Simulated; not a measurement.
# Short convergence ladders for a (111) slab of Cs2PdCl4 (cut from a parent of space group no. 123; 14 atoms in the cell)

```xyz
14
Lattice="10.6515 0.0000 0.0000 5.3258 7.0948 0.0000 0.0000 0.0000 20.5963" Properties=species:S:1:pos:R:3 pbc="T T T"
Cs    13.3144     5.7437     8.5388
Cs     7.9886     5.7437     8.5388
Pd     5.3258     2.1962     8.5388
Cl     5.3258     0.4479    10.0776
Cl     5.3258     3.9446     7.0000
Cl     7.6548     2.1962     8.5388
Cl     2.9967     2.1962     8.5388
Cs     7.9886     1.7459    12.0575
Cs     2.6629     1.7459    12.0575
Pd     5.3258     5.2933    12.0575
Cl     5.3258     3.5450    13.5963
Cl     5.3258     7.0416    10.5187
Cl     7.6548     5.2933    12.0575
Cl    13.6482     5.2933    12.0575
```

Base method: LDA (PW92), default PAW files made with PBE (plane waves).

Base settings: basis.ecutwfc = 420 eV; kpoints.mp_grid.grid = 2 2 1; hamiltonian.xc = lda; hamiltonian.pseudopotentials = {kind: paw} (the program's default PAW files); scf.occupations.method = fermi_dirac; scf.occupations.width = 0.05 eV.

The count of work is k-points × plane waves × bands × iterations; it is no time. Core times come from one kind of shared machine, to one figure; runs under 30 s give none.

**The vacuum**

The mesh stays at the base's, so the ladder's end is converged at best in this setting alone.

Only quantities that move along the ladder and can be compared are tabulated.

```csv
vacuum between outermost atoms (Å),free energy less the last step's (meV/atom),largest difference of a force vector from the last step's (eV/Å),gap on the mesh (eV),count of work / last
3.0,6.65,0.326,1.469,0.26
4.0,1.22,0.035,1.683,0.29
5.0,1.21,0.017,1.723,0.32
6.0,0.72,0.010,1.720,0.34
7.0,0.36,0.005,1.721,0.37
8.0,0.18,0.003,1.721,0.40
10.0,0.04,0.001,1.722,0.45
12.0,0.01,0.000,1.722,0.51
14.0,0.00,0.000,1.722,0.56
17.0,0.00,0.000,1.722,0.64
20.0,0.00,0.000,1.722,0.73
25.0,0.00,0.000,1.722,0.86
30.0,0.00,0.000,1.722,1.0
```

Smallest vacuum between outermost atoms (Å) that holds the forces within 0.02 eV/Å of the last step, with all finer ones: 5.0, at 0.32 of the last step's count of work; the step before is off by 0.035 eV/Å.

Smallest vacuum between outermost atoms (Å) that holds the free energy within 5 meV/atom of the last step, with all finer ones: 4.0, at 0.29 of the last step's count of work; the step before is off by 6.7 meV/atom.

Smallest vacuum between outermost atoms (Å) that holds the gap on the mesh within 0.02 eV of the last step, with all finer ones: 5.0, at 0.32 of the last step's count of work; the step before is off by 0.039 eV.

**The plane-wave cutoff**

The mesh stays at the base's, so the ladder's end is converged at best in this setting alone.

Only quantities that move along the ladder and can be compared are tabulated.

| basis.ecutwfc | free energy less the last step's (meV/atom) | largest difference of a force vector from the last step's (eV/Å) | gap on the mesh (eV) |
|---|---|---|---|
| 210 eV | 1471.02 | 0.236 | 1.642 |
| 250 eV | 347.79 | 0.060 | 1.695 |
| 295 eV | 55.31 | 0.025 | 1.715 |
| 355 eV | 3.16 | 0.001 | 1.719 |
| 420 eV | 0.74 | 0.001 | 1.722 |
| 505 eV | 0.37 | 0.001 | 1.723 |
| 630 eV | 0.10 | 0.000 | 1.724 |
| 840 eV | 0.00 | 0.000 | 1.724 |

Coarsest basis.ecutwfc that holds the free energy within 2 meV/atom of the last step, with all finer ones: 420 eV; the step before is off by 3.2 meV/atom.

Coarsest basis.ecutwfc that holds the forces within 0.02 eV/Å of the last step, with all finer ones: 355 eV; the step before is off by 0.025 eV/Å.

Coarsest basis.ecutwfc that holds the gap on the mesh within 0.05 eV of the last step, with all finer ones: 250 eV; the step before is off by 0.082 eV.

**The depth of the relaxed slab**

On a (111) slab of Cs2PdCl4 (cut from a parent of space group no. 123; 7 atoms in the cell), and deeper slabs.

In this ladder: relax = atoms; relax.f_tol = 0.02 eV/Å.

Surface energy = (E_slab − N e_bulk)/2A, with e_bulk from the bulk crystal on its finest mesh (120 k-points); errors per atom of slab and bulk, whose meshes differ, grow with N.

The mesh stays at the base's, so the ladder's end is converged at best in this setting alone.

Only quantities that move along the ladder and can be compared are tabulated.

| atoms | surface energy (J/m²) | gap on the mesh (eV) | relaxation steps | core time / last (rough) |
|---|---|---|---|---|
| 7 | 0.161 | 1.958 | 6 | 0.04 |
| 21 | 0.112 | 1.587 | 7 | 0.3 |
| 28 | 0.095 | 1.600 | 7 | 0.5 |
| 35 | 0.079 | 1.559 | 9 | 1 |

State of the surface energy at the end of the ladder: still drifting one way, by 0.033 J/m² over the last two steps, so the last step is no safe reference. A nearly even fall with each added layer points to a bulk energy per atom that doesn't match the slabs' interior, which deeper slabs don't cure; none of these values is a converged surface energy.

Smallest size that holds the gap on the mesh within 0.1 eV of the last step, with all finer ones: 21, at about 0.3 of the last step's time; the step before is off by 0.40 eV.

On the base run: the starting cell comes from a database of computed structures (which also holds hypothetical and non-ambient phases and stackings), without a prior relaxation at this level. The slab is cut from that crystal, and its faces are unrelaxed. Its lattice was rescaled by up to half a per cent. Spin polarisation is off, though cut faces can carry moments; a gap of a slab can lie between surface states.

Left out of this page: 1 run of the series outside the window shown, repeating another row's setting, or not comparable.

Keys are those of the program.
